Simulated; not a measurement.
Start from GeO2 (space group P3_121, No. 152; a = 5.0935 Å, c = 5.7677 Å).

(Cell as relaxed with PBE.)

Levels (PAW): PBE (420 eV, without spin-orbit coupling); PBEsol (420 eV, scalar-relativistic without spin-orbit coupling).

Each level relaxes its own structure.

| quantity | PBE | PBEsol |
|---|---|---|
| volume per atom | 14.40 Å³ | 13.64 Å³ |
| lattice parameter a | 5.093 Å | 4.991 Å |
| lattice parameter c | 5.768 Å | 5.692 Å |
| band gap | 3.22 eV | 3.36 eV |
| gap character | indirect, K → Γ | indirect, K–Γ line (0.14 of the way from K) → Γ |
| electron mass | 0.41 mₑ along c, 0.45 mₑ across | 0.37 mₑ along c, 0.43 mₑ across |

PBE's volume per atom lies 0.76 Å³ above PBEsol's (5.5 %); PBE's lattice parameter a lies 0.1027 Å above PBEsol's (2.1 %); PBE's lattice parameter c lies 0.076 Å above PBEsol's (1.3 %); PBE's band gap lies 0.14 eV below PBEsol's; both gaps are indirect with the conduction band minimum at Γ, but the valence band maximum lies at K in PBE and slightly off K, towards Γ, in PBEsol. Neither level is exact; PBEsol is the comparison here, not a measurement.

Effective masses come from finite differences of ±0.01 Å⁻¹. Whether these cells are dynamically stable was not tested.
